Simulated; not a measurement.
An input for the program (PBEsol) and the part of its output that reports the quasi-harmonic study. Lengths are of the primitive cell. The table's rows above 200 K are left out, but the error estimates below it cover the whole run, up to 700 K. Above that, far past potassium's melting point, the run found no crystal at rest.

Input:
```yaml
crystal:
  lattice:
    - [-2.615, 2.615, 2.615]
    - [2.615, -2.615, 2.615]
    - [2.615, 2.615, -2.615]
  atoms:
    - { symbol: K, position: [0.0, 0.0, 0.0] }
kpoints:
  mp_grid: { grid: [12, 12, 12] }
hamiltonian:
  xc: pbesol
  pseudopotentials: { kind: paw }
scf:
  occupations: { method: methfessel_paxton, width: 0.15 }
phonons:
  method: dfpt
  qmesh: [4, 4, 4]
  temperatures: { t_max: 1000, t_step: 25 }
  thermal_expansion: {}
checkpoint:
  write: run
```

```
--- Thermal expansion: 16 cells in 6 rounds, 0 GPa ---
  no lower state was reached at cell 4; its state was not examined: fill_not_monotonic
  without vibrations: a 4.51623, b 4.51623, c 4.51623 Å, V 70.9100 Å³, B 3.72 GPa
  at 0 K: a 4.52734, b 4.52734, c 4.52734 Å, V 71.4343 Å³, B 3.65 GPa
  zero-point expansion: a +0.246, b +0.246, c +0.246, V +0.739 %
      T/K        a/Å        b/Å        c/Å       V/Å³ | expansion of a, b, c, V (1e-6/K)   | that of V in the mean from 25 °C | C_P, C_V (J/mol K of the cell) | B_T, B_S (GPa)
     0.00    4.52734    4.52734    4.52734    71.4343 |    0.00    0.00    0.00    0.00 |  194.69 |     0.000     0.000 |     3.65     3.65
   100.00    4.54836    4.54836    4.54836    72.4339 |   67.20   67.20   67.20  201.59 |  226.42 |    24.562    23.955 |     3.42     3.51
   200.00    4.58144    4.58144    4.58144    74.0258 |   77.21   77.21   77.21  231.64 |  243.24 |    26.518    25.025 |     3.12     3.31
  the static fit leaves 0.000 meV an atom of the energies and, of the stresses, 0.000 GPa of each cell's largest along a strain (root mean squares over the cells), whose Pulay part it has at -0.000 GPa
  vibrations' free energy: its fit leaves 0.0109 meV an atom at the most
  the electrons' free energy at temperature is in it; its fit leaves 0.0005 meV an atom at the most
  free energies summed between the sampled wave vectors
  estimated error of the fitted expansion in any direction: up to 58.202e-6/K, at 700 K (an estimate, not a bound: it was exceeded on models of known expansion)
  by sums over the sampled wave vectors an expansion of the volume parts by up to 498.16e-6/K
  by a static energy of one degree less an expansion of the volume parts by up to 136.20e-6/K
```

Warnings of the run: thermal_expansion_settings.

Cost: roughly 110 core-minutes.

Whether this phase is the stable one at each condition was not tested.

The program is an electronic-structure code.
